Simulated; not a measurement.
Calculation: PBE (plane waves to 420 eV, PAW).

Electrostatic potential energy of an electron, averaged over planes parallel to the surface, in eV from the highest filled level, for the (115) surface of silicon, 2 pairs of surface atoms bonded, one H, on a paired Si at depth 1.1 Å (bottom of the slab: built like the top, H on every dangling bond, free):

(z (Å), V (eV)): (3.95, 4.76); (4.24, 4.76); (4.52, 4.76); (4.80, 4.76); (5.08, 4.76); (5.37, 4.76); (5.65, 4.76); (5.93, 4.76); (6.21, 4.76); (6.50, 4.75); (6.78, 4.75); (7.06, 4.74); (7.34, 4.71); (7.63, 4.64); (7.91, 4.48); (8.19, 4.01); (8.47, 3.65); (8.75, 3.41); (9.04, 2.06); (9.32, 0.05); (9.60, -1.07); (9.88, -2.18); (10.17, -3.41); (10.45, -4.22); (10.73, -4.67); (11.01, -4.95); (11.30, -5.13); (11.58, -4.97); (11.86, -4.69); (12.14, -4.48); (12.43, -4.52); (12.71, -4.52); (12.99, -4.40); (13.27, -4.44); (13.56, -4.61); (13.84, -4.54); (14.12, -4.38); (14.40, -4.45); (14.69, -4.59); (14.97, -4.51); (15.25, -4.40); (15.53, -4.51); (15.81, -4.59); (16.10, -4.47); (16.38, -4.40); (16.66, -4.53); (16.94, -4.54); (17.23, -4.37); (17.51, -4.37); (17.79, -4.55); (18.07, -4.55); (18.36, -4.39); (18.64, -4.42); (18.92, -4.50); (19.20, -4.37); (19.49, -4.41); (19.77, -4.90); (20.05, -5.66); (20.33, -6.17); (20.62, -5.76); (20.90, -5.01); (21.18, -3.87); (21.46, -2.31); (21.75, -0.84); (22.03, 0.63); (22.31, 2.15); (22.59, 3.47); (22.88, 4.24); (23.16, 4.63); (23.44, 4.81); (23.72, 4.91); (24.00, 4.95); (24.29, 4.97); (24.57, 4.98); (24.85, 4.98); (25.13, 4.99); (25.42, 4.99); (25.70, 4.99); (25.98, 4.99); (26.26, 4.99); (26.55, 4.99)

Set-up: 55 atoms, 14.1 Å thick at the start with caps and adatoms; mesh 4x3x1; 0.025 eV smearing; dipole correction on; 8 atoms held, the rest relaxed; no symmetry held; spin-polarised, ending with about 1.0 μB a cell; orders that need a larger cell were not tried, no spin-orbit, no U. In PBE it is, or lies within 0.01 eV a 1x1 cell of, the lowest of the 3 structures of its composition computed so far; subsurface sites and larger cells were not tried.

The vacuum level lies 4.99 eV above the highest filled level over the top face and 4.76 eV above it under the bottom face.
